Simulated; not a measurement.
## Unnamed-code run on RbRuF6 (R3m, 8 atoms in the cell): self-consistent single point

Computed with PBEsol, default PAW files made with PBE (plane waves; the unnamed code).

Input:

Unnamed-code input:
```yaml
# RbRuF6
crystal:
  lattice:
    - [3.822875, 2.207138, 2.504492]
    - [-3.822875, 2.207138, 2.504492]
    - [0.000000, -4.414276, 2.504492]
  atoms:
    - { symbol: Rb, position_ang: [-0.000000, 0.000000, 3.806740] }
    - { symbol: Ru, position_ang: [0.000000, 0.000000, 0.000000], spin: 2.0 }
    - { symbol: F, position_ang: [0.000000, -2.908456, 3.603087] }
    - { symbol: F, position_ang: [-0.000000, 2.908456, 3.910389] }
    - { symbol: F, position_ang: [2.518797, 1.454228, 3.603087] }
    - { symbol: F, position_ang: [-2.518797, -1.454228, 3.910389] }
    - { symbol: F, position_ang: [-2.518797, 1.454228, 3.603087] }
    - { symbol: F, position_ang: [2.518797, -1.454228, 3.910389] }
basis:
  ecutwfc: 420.0 eV
kpoints:
  mp_grid: { grid: [5, 5, 5] }
hamiltonian:
  xc: pbesol
  pseudopotentials: { kind: paw }
magnetization:
  spin_polarized: true
scf:
  occupations: { method: fermi_dirac, width: 0.05 eV }
output:
  forces: true
  eigenvalues: true
  stress: true
```

The program printed (abridged):

```
WARN dft: RAYON_NUM_THREADS=1 ignored (pool sized by the plan → 1); use --threads N
Pseudopotentials: kind: paw
Pseudopotential: Rb, paw, valence charge 9
Pseudopotential: Ru, paw, valence charge 16
Pseudopotential: F, paw, valence charge 7
Crystal: 8 atoms, lattice volume = 126.792 Å³
Basis set: ecut = 420 eV, 2493 PW (Γ), exchange–correlation on 72×72×72 points (8 copies of the dense FFT grid, shifted against one another)
Bands: 43, of which v1, the nominal top of the filled ones, is band 34 counted from 1 (33 counted from 0)
Symmetry: 6 space group operations
Space group: R3m (ITA 160), of the structure as read, at distance tolerance 5.0e-5 Å
Magnetic group: BNS 160.65 (UNI 1295), of the structure as read, at distance tolerance 5.0e-5 Å
k-points: 19 of 125 (time reversal used)
PAW frozen core: Rb, regenerated for the run's functional, and the local potential with it
PAW frozen core: Ru, regenerated for the run's functional, and the local potential with it
PAW frozen core: F, regenerated for the run's functional, and the local potential with it
Initial density: superposition of atomic densities (chi_scale 0.1, normalization cell, long waves kept (reshape's long-wave potential 0.01 eV rms))
Starting moments: Σ|m| = 2 μB on 1 of 8 sites
Initial wavefunctions: pseudopotential atomic-orbital guess
Eigensolver: davidson
Functional: x = pbesol(κ = 0.804, μ = 0.12345679012345678), c = pbesol(β = 0.046)
SCF iter   1: F=—  HF=-13839.267278 eV  |F-HF|=—  |Δ(HF+E_count)|=         —  Δρ=5.04e-2 (↑4.89e-2 ↓5.04e-2)  dr2=7.92e0  dr2_m=6.87e-1  M=2.995 μB ∫|m|=3.026 μB  β_m=0.30  ethr=3.10e-3  ⟨swp⟩=6.3  Hψ=6558  notcnv=0  defer=3
Mixer restart at iter 1: flushing history
all-band conjugate gradients solve this SCF's bands
preconditioner: auto → Resta (q_TF=auto, 2.453 Å⁻¹)
spin=Collinear: Resta preconditioning applied to the charge; magnetization (m = ρ↑ − ρ↓) channel mixes plain (no charge-response kernel on spin).
SCF iter   2: F=—  HF=-13837.445439 eV  |F-HF|=—  |Δ(HF+E_count)|=    1.82e0  Δρ=3.02e-2 (↑3.02e-2 ↓2.52e-2)  dr2=2.81e0  dr2_m=3.89e-1  M=3.000 μB ∫|m|=3.036 μB  β_m=0.44  ethr=3.10e-3  ⟨swp⟩=3.2  Hψ=3026  notcnv=0  defer=96
SCF iter   3: F=—  HF=-13836.823807 eV  |F-HF|=—  |Δ(HF+E_count)|=   6.22e-1  Δρ=1.35e-2 (↑1.35e-2 ↓1.08e-2)  dr2=8.51e-1  dr2_m=7.98e-2  M=3.000 μB ∫|m|=3.052 μB  β_m=0.65  ethr=3.10e-3  ⟨swp⟩=3.9  Hψ=3189  notcnv=0  defer=96
SCF iter   4: F=—  HF=-13836.505975 eV  |F-HF|=—  |Δ(HF+E_count)|=   3.18e-1  Δρ=3.47e-3 (↑3.28e-3 ↓3.47e-3)  dr2=7.31e-2  dr2_m=8.31e-4  M=3.000 μB ∫|m|=3.074 μB  β_m=0.82  ethr=1.27e-3  ⟨swp⟩=4.1  Hψ=3391  notcnv=0  defer=101
SCF iter   5: F=—  HF=-13836.504629 eV  |F-HF|=—  |Δ(HF+E_count)|=         —  Δρ=3.18e-3 (↑2.63e-3 ↓3.18e-3)  dr2=2.75e-2  dr2_m=3.52e-4  M=3.000 μB ∫|m|=3.074 μB  β_m=0.82  ethr=1.09e-4  ⟨swp⟩=2.9  Hψ=3261  notcnv=0  defer=101
Mixer restart at iter 5: flushing history
SCF iter   6: F=—  HF=-13836.506736 eV  |F-HF|=—  |Δ(HF+E_count)|=   2.11e-3  Δρ=2.07e-3 (↑1.99e-3 ↓2.07e-3)  dr2=1.12e-2  dr2_m=1.64e-5  M=3.000 μB ∫|m|=3.074 μB  β_m=0.68  ethr=4.11e-5  ⟨swp⟩=2.0  Hψ=3129  notcnv=0  defer=101
SCF iter   7: F=—  HF=-13836.504660 eV  |F-HF|=—  |Δ(HF+E_count)|=   2.08e-3  Δρ=3.27e-4 (↑3.05e-4 ↓3.27e-4)  dr2=1.03e-3  dr2_m=9.51e-6  M=3.000 μB ∫|m|=3.074 μB  β_m=0.84  ethr=1.68e-5  ⟨swp⟩=2.0  Hψ=2943  notcnv=0  defer=101
SCF iter   8: F=—  HF=-13836.505001 eV  |F-HF|=—  |Δ(HF+E_count)|=   3.41e-4  Δρ=1.06e-4 (↑7.13e-5 ↓1.06e-4)  dr2=4.15e-5  dr2_m=1.85e-6  M=3.000 μB ∫|m|=3.074 μB  β_m=0.92  ethr=1.54e-6  ⟨swp⟩=2.0  Hψ=2441  notcnv=0  defer=101
SCF iter   9: F=—  HF=-13836.505025 eV  |F-HF|=—  |Δ(HF+E_count)|=   2.36e-5  Δρ=3.86e-5 (↑3.60e-5 ↓3.86e-5)  dr2=4.00e-6  dr2_m=3.82e-8  M=3.000 μB ∫|m|=3.074 μB  β_m=0.85  ethr=6.19e-8  ⟨swp⟩=2.1  Hψ=2785  notcnv=0  defer=101
SCF iter  10: F=—  HF=-13836.505025 eV  |F-HF|=—  |Δ(HF+E_count)|=   5.00e-7  Δρ=1.42e-5 (↑1.42e-5 ↓1.19e-5)  dr2=4.22e-7  dr2_m=1.58e-8  M=3.000 μB ∫|m|=3.074 μB  β_m=0.82  ethr=5.96e-9  ⟨swp⟩=2.0  Hψ=2747  notcnv=0  defer=101
SCF iter  11: F=—  HF=-13836.505025 eV  |F-HF|=—  |Δ(HF+E_count)|=   1.35e-7  Δρ=3.66e-6 (↑2.93e-6 ↓3.66e-6)  dr2=5.57e-8  dr2_m=1.75e-9  M=3.000 μB ∫|m|=3.074 μB  β_m=0.91  ethr=6.29e-10  ⟨swp⟩=2.0  Hψ=2333  notcnv=0  defer=101
SCF iter  12: F=-13836.505025 eV  HF=-13836.505025 eV  |F-HF|=2.22e-8  |Δ(HF+E_count)|=   6.48e-8  Δρ=2.92e-6 (↑1.52e-6 ↓2.92e-6)  dr2=3.22e-8  dr2_m=9.66e-10  M=3.000 μB ∫|m|=3.074 μB  ethr=8.31e-11  ⟨swp⟩=10.9  Hψ=8129  notcnv=0
SCF 1 converged in 12 iterations: F = -13836.505025 eV  dr2 = 3.22e-8
SCF converged after 12 iterations
Magnetization: 3.0000 μB (35.0000 up, 32.0000 down)
Absolute magnetization: 3.0788 μB (∫|ρ↑−ρ↓|, with the PAW one-centre terms)
Spin contamination: 0.0057 ħ² per cell (⟨S²⟩ above its minimum at these occupations)
Per-site moments (μB) at R_I (Å): [(0.0024690030181404752, 1.2004997465574485), (1.5174858368022932, 0.7688898420039546), (0.13295215006324046, 0.7688898420039549), (0.1313190200167782, 0.7688898420039547), (0.1329521500632403, 0.7688898420039547), [...]
Free energy (F): -13836.505025 eV
Harris-Foulkes:  -13836.505025 eV  (|F-HF|=2.22e-8)
Internal energy: -13836.505020 eV  (E = F + TS)
E sigma→0 (E₀):  -13836.505023 eV
Entropy (-TS):   -0.000005 eV (-0.001 meV/atom)
Fermi energy:    3.206345 eV
--- Per-component energies (eV) ---
  E_band       = -727.732885
  E_kinetic    = 1928.700925
  E_local      = -7510.864404  (includes V_loc(G=0)·N_el)
  E_nonlocal   = 960.802596
  E_hartree    = 2759.574182
  E_xc         = -784.461378
  E_vxc        = -975.165609  (∫ρ·V_xc dr)
  E_paw        = -7127.355957  (= ΣΔE_a)
  E_vpaw       = -650.371284  (= ΣTr[D̂ρ^β])
  E_aug_tail   = 0.011739  (compensation charges beyond the density's cutoff)
  E_ewald      = -4063.544347
  E_core_change = 0.631623  (= ΣΔE_core)
  E_smearing   = -0.000005  (= −TS)
  E_closure    = 0.000000  (closes the sum)
  Σ components = -13836.505025   (vs F -13836.505025, Δ=0.00e0)
--- Forces (eV/Å), atoms counted from 1 ---
  atom   1  Rb    -0.00000000    -0.00000000    -0.07779314
  atom   2  Ru     0.00000000     0.00000000     0.13477139
  atom   3  F      0.00000000     0.04225394     0.03696924
  atom   4  F     -0.00000000    -0.06736109    -0.05595835
  atom   5  F     -0.03659299    -0.02112697     0.03696924
  atom   6  F      0.05833642     0.03368055    -0.05595835
  atom   7  F      0.03659299    -0.02112697     0.03696924
  atom   8  F     -0.05833642     0.03368055    -0.05595835
  max |Σ_I F_I| component: 1.09e-5 eV/Å
--- Stress (GPa, compression-positive) ---
        1.218709       0.000000       0.000000
        0.000000       1.218709      -0.000000
        0.000000      -0.000000       1.147047
  P = ⅓ Tr σ = 1.1948 GPa (11.948 kbar)
  The stress holds the Pulay correction. Without it, at fixed plane waves, as pw.x and ABINIT print it: P = 0.5632 GPa
--- Band table (eV; the first three rows and the last of 38) ---
  k-point 0 ↑: bands = ["-72.4419", "-42.4931", "-42.4497", "-42.4497", "-20.8269", "-19.7514", "-19.4687", "-19.4687", "-19.0618", "-19.0618", "-19.0410", "-4.9587", "-4.9587", "-4.9587", "-3.9237", "-3.9237", "-3.1558", "-3.1311", "-3.1311", [...]
  k-point 1 ↑: bands = ["-72.4419", "-42.4931", "-42.4497", "-42.4497", "-20.8134", "-19.7554", "-19.4781", "-19.4638", "-19.0763", "-19.0519", "-19.0459", "-5.0259", "-4.9970", "-4.9769", "-3.8575", "-3.8389", "-3.1385", "-3.0722", "-3.0401", [...]
  k-point 2 ↑: bands = ["-72.4419", "-42.4932", "-42.4498", "-42.4497", "-20.7909", "-19.7645", "-19.4924", "-19.4511", "-19.1104", "-19.0462", "-19.0368", "-5.1191", "-5.0529", "-5.0068", "-3.7568", "-3.6979", "-3.1458", "-2.9500", "-2.8702", [...]
  k-point 18 ↓: bands = ["-70.7986", "-40.8105", "-40.7496", "-40.7496", "-20.7595", "-19.4392", "-19.2837", "-19.2731", "-18.8658", "-18.7779", "-18.7737", "-5.1191", "-5.0854", "-5.0373", "-3.3825", "-3.3026", "-2.2487", "-2.1884", "-2.0463", [...]
```

The run converged in 12 iterations.

The starting cell comes from a database of computed structures (which also holds hypothetical and non-ambient phases and stackings), without a prior relaxation at this level. Its lattice was rescaled by up to half a per cent. One atom was moved a little off its site on purpose. With one magnetic atom in the cell only a parallel order is possible. The unnamed code's pressure includes its estimate of the finite-basis (Pulay) stress. Without the estimate this run gives 0.56 GPa.

Cost on one core of a shared machine: roughly 30 s.
